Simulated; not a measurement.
Results of G0W0@PBEsol (plane waves, hard PAW, contour deformation) for Na₃OBr (Pm-3m, No. 221; start mp-985586).

The cell is the one relaxed with PBEsol. Conventional cell: a = 4.5431 Å, b = 4.5431 Å, c = 4.5431 Å, α = 90.00°, β = 90.00°, γ = 90.00°.

The quasiparticle gap at Γ at a fixed k mesh 2×2×2:

```csv
response cutoff,value (eV)
"100 eV, 391 empty bands",3.245
"150 eV, 719 empty bands",3.346
"200 eV, 1106 empty bands",3.404
"250 eV, 1546 empty bands",3.445
```

Q: Taking the value to converge with the response cutoff E as E^(−3/2), extrapolate from the last two rows.

A: With y = y∞ + c/w and weights w = 2828 and 3953 for the last two rows, y∞ = (w2 y2 − w1 y1)/(w2 − w1) = (3953 × 3.445 − 2828 × 3.404)/1125 = 3.548 eV, which lies 0.103 beyond the last row. Successive pairs of rows give 3.467, 3.512, 3.548. The limit also hangs on the law assumed, so its last digits aren't firm.

The other settings are not extrapolated, so this is the limit in one setting alone.

Spin–orbit coupling is not included.

A start named mp-… is a Materials Project structure, which can be a computed phase never made.
